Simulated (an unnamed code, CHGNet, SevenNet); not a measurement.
# Ni₃Ge (Pm-3m, No. 221, 4 atoms in the cell; start mp-21008): properties by level of theory

| level (code) | equilibrium lattice constant a (Å) | enthalpy of formation (eV/atom) |
|---|---|---|
| CHGNet 0.3.0 | 3.568 | -0.307 |
| SevenNet-0 | 3.566 | -0.280 |
| PBE (unnamed code) | 3.578 | -0.284 |
| PBEsol (unnamed code) | 3.525 | -0.343 |
| PBE-D3(BJ) (unnamed code) | 3.536 | -0.342 |
| PBE-D4 (unnamed code) | 3.540 | -0.342 |

Caveats: the relaxation could not lower the start's symmetry, so the cell can be a saddle point above a distorted one (CHGNet 0.3.0, SevenNet-0, PBE, PBEsol, PBE-D3(BJ), PBE-D4). The unnamed code's density-functional and Hartree–Fock values are scalar-relativistic unless marked +SOC, with PAW data made under PBE.

The crystal itself was run without spin with PBE, PBEsol, PBE-D3(BJ), PBE-D4; a magnetic state was not tried in these runs.

The computed numbers hold no vibrational or temperature effects.

A start named mp-… is a Materials Project structure, which need not be a measured phase.

The unnamed code is a quantum-chemistry and plane-wave program.
